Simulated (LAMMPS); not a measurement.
Consider a symmetric tilt boundary about [001] in ZnS (zinc blende), boundary plane (320) of one grain on (3-20) of the other (0 K).

Method: classical force field (static), pair style sw, file CdTeZnSeHgS0.sw; code LAMMPS.

- boundary energy (lowest found): 1.26 J/m²
- excess volume: 0.47 Å
- Σ: 13
- rotation about the axis: 67.38 °
- disorientation (full cubic symmetry): 22.62 °
- largest excess energy of an atom: 0.68 eV
- lattice constant at 0 K: 5.406 Å
- cost: very roughly 4 core-minutes

Potential: file CdTeZnSeHgS0.sw of the LAMMPS distribution; its header cites Zhou, Ward, Martin, van Swol, Cruz-Campa, and D. Zubia, Phys. Rev. B, 88, 085309 (2013).

Caution: in zinc blende a boundary also has a polarity, which the axes of the two grains fix.
